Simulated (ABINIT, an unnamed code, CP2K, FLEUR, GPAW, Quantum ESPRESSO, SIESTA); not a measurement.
# CdF2 (P1, 3 atoms in the cell) computed with different codes at matched settings

Self-consistent single point, at a second geometry (atoms moved at random). First geometry:

```
CELL_PARAMETERS angstrom
      0.00000     2.72077     2.72077
      2.72077     0.00000     2.72077
      2.72077     2.72077     0.00000
ATOMIC_POSITIONS crystal
  Cd 0.00000 0.00000 0.00000
  F  0.25000 0.25000 0.25000
  F  0.75000 0.75000 0.75000
```

Second geometry:
```
CdF2
1.0
    0.00000     2.72077     2.72077
    2.72077     0.00000     2.72077
    2.72077     2.72077     0.00000
Cd F
1 2
Cartesian
 -0.00791  -0.01805   0.02199
  1.38930   1.34886   1.35316
  4.06016   4.11075   4.06640
```

Shared settings, as the unnamed code writes them: kpoints.mp_grid.grid = 7 7 7; scf.occupations.method = fermi_dirac; scf.occupations.width = 0.02 eV. Potentials and cutoffs stand in the table.

```json
[
 {"code": "CP2K", "model": "PBEsol, GPW, DZVP-MOLOPT-PBE-GTH basis, GTH-PBE potentials (POTENTIAL_UZH)", "ΔF from the first geometry (meV/atom)": "5.8", "pressure (GPa)": "-1.43", "largest force (eV/Å)": "–", "gap on the mesh (eV)": "2.779", "cutoff": "grid 550 Ry"},
 {"code": "SIESTA", "model": "GGA PBEsol, numerical atomic orbitals DZP, PseudoDojo PBEsol standard norm-conserving potentials (rewritten from UPF to PSML)", "ΔF from the first geometry (meV/atom)": "3.7", "pressure (GPa)": "-9.42", "largest force (eV/Å)": "0.277", "gap on the mesh (eV)": "2.938", "cutoff": "grid 350 Ry"},
 {"code": "Quantum ESPRESSO", "model": "PBEsol, PseudoDojo standard norm-conserving (PBESOL) pseudopotentials", "ΔF from the first geometry (meV/atom)": "3.4", "pressure (GPa)": "-3.14", "largest force (eV/Å)": "0.242", "gap on the mesh (eV)": "2.892", "cutoff": "105 Ry"},
 {"code": "GPAW", "model": "PBEsol, GPAW PAW datasets PBEsol (made by gpaw-setup)", "ΔF from the first geometry (meV/atom)": "3.3", "pressure (GPa)": "–", "largest force (eV/Å)": "0.237", "gap on the mesh (eV)": "2.845", "cutoff": "950 eV"},
 {"code": "ABINIT", "model": "PBEsol, PAW (JTH v2.0 PBE PAW, files made for PBE)", "ΔF from the first geometry (meV/atom)": "3.4", "pressure (GPa)": "-3.54", "largest force (eV/Å)": "0.242", "gap on the mesh (eV)": "2.845", "cutoff": "24 Ha"},
 {"code": "unnamed code", "model": "PBEsol, PAW files made with PBE", "ΔF from the first geometry (meV/atom)": "3.4", "pressure (GPa)": "-3.44", "largest force (eV/Å)": "0.240", "gap on the mesh (eV)": "2.871", "cutoff": "420 eV"},
 {"code": "FLEUR", "model": "PBEsol, all-electron FLAPW (FLEUR), scalar-relativistic valence", "ΔF from the first geometry (meV/atom)": "3.8", "pressure (GPa)": "–", "largest force (eV/Å)": "–", "gap on the mesh (eV)": "2.987", "cutoff": "Kmax 4 1/bohr"}
]
```

Size of the force on each atom (eV/Å): Sizes of forces hide their directions.

```tsv
code	Cd1	F2	F3
SIESTA	0.250	0.185	0.277
Quantum ESPRESSO	0.193	0.181	0.242
GPAW	0.188	0.178	0.237
ABINIT	0.194	0.180	0.242
unnamed code	0.191	0.180	0.240
```

A dash marks a value that a program does not give, or that is left out as unsure.

Gaps are read on the mesh.

The spread over the programs that give each value: ΔF from the first geometry within 2.5 meV/atom; pressure within 7.99 GPa; largest force within 0.040 eV/Å; gap on the mesh within 0.208 eV.

CP2K and SIESTA use small atom-centred bases, whose incompleteness enters pressures, forces and empty levels differently from a plane-wave cutoff. FLEUR treats all electrons, but the usual bases taken here (sphere radii, linearisation, local orbitals, empty states) were not tested for convergence, so the values are no reference for the others. The unnamed code's pressure is given at a fixed set of plane waves, as the other plane-wave codes print theirs; with its correction for the finite basis it is -3.02 GPa (the shift of 0.42 GPa shows how far the cutoff is from converged). The pressure of GPAW is left out: its cutoff lies under the one at which its stress was checked. In the pressure, CP2K (by 2.01) and SIESTA (by 5.98) lie more than 1 GPa from the median of the plane-wave programs. In the gap, FLEUR (by 0.129) lies more than 0.12 eV from the median of the plane-wave programs.

The starting cell comes from a database of computed structures (which also holds hypothetical and non-ambient phases and stackings), without a prior relaxation at this level. Its lattice was rescaled by a random factor within 2.5 % of one. For this run, on top of that: atoms moved at random.

Keys are those of the unnamed code.
